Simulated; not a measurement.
## PBE against r2SCAN: TiN, uniaxial strain ε_zz = +1.11 %

Base system: TiN in the rock salt structure (space group Fm-3m, No. 225; a = 4.2476 Å; relaxed with 0.1 eV smearing). Axes: x, y, z lie along the cube axes.

(Cell as relaxed with PBE.)

Levels (PAW): PBE (420 eV, no SOC); r2SCAN (500 eV, no spin-orbit coupling).

Each level relaxes its own structure.

```
base                     PBE   r2SCAN
-------------------  -------  -------
volume per atom      9.58 Å³  9.48 Å³
lattice parameter a  4.248 Å  4.233 Å
band gap                zero     zero
```

One thing is altered: uniaxial strain ε_zz = +1.11 %, all other strain components held at zero, atoms relaxed at fixed cell.

```json
[
 {"quantity": "stress (xx, yy, zz, yz, xz, xy; compression positive)", "PBE": "(-1.4, -1.4, -6.0, 0.0, 0.0, 0.0) GPa", "r2SCAN": "(withheld)"},
 {"quantity": "energy relative to the base (free energy F)", "PBE": "+2.0 meV/atom", "r2SCAN": "(withheld)"}
]
```

### Question
Predict the r2SCAN column.

### Answer

- stress (xx, yy, zz, yz, xz, xy; compression positive), r2SCAN: (-1.5, -1.5, -6.4, 0.0, 0.0, 0.0) GPa
- energy relative to the base (free energy F), r2SCAN: +2.1 meV/atom

The two differ in detail. Neither level is exact; r2SCAN is the comparison here, not a measurement.

Whether these cells are dynamically stable was not tested. The final runs are not spin-polarised. An odd electron count without spin: TiN.
